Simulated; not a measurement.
## MgO under a change: electrons 7.0×10^21 cm⁻³

Take MgO in the rock salt structure (space group Fm-3m, No. 225; a = 4.2537 Å) as the base.

Perturbation: 0.135 electrons added to each cell, a density of 7.0×10^21 cm⁻³, with a uniform compensating background at fixed cell and a 300 K Fermi–Dirac width.

All numbers come from DFT with PBE, PAW potentials and a 420 eV plane-wave cutoff, no SOC. Γ-centred 31×31×31 mesh, Fermi–Dirac width 0.0259 eV.

The gap between the host's bands falls by 0.16 eV (4.46 eV → 4.30 eV) and the gap character remains direct at Γ. The Fermi level relative to the doped band's edge (positive inside the band; to 0.05 eV) is +2.40 eV.

Final structure:

```xyz
2
Lattice="0.0000 2.1269 2.1269 2.1269 0.0000 2.1269 2.1269 2.1269 0.0000" Properties=species:S:1:pos:R:3 pbc="T T T"
O      0.0000     0.0000     0.0000
Mg     2.1269     2.1269     2.1269
```
Cell charge -0.134695.

Carriers are added with a uniform compensating background; total energy and stress of such cells depend on the potential's zero and are not compared. Relaxations keep the symmetry of their start, so a distortion to a lower symmetry or another phase is not found.
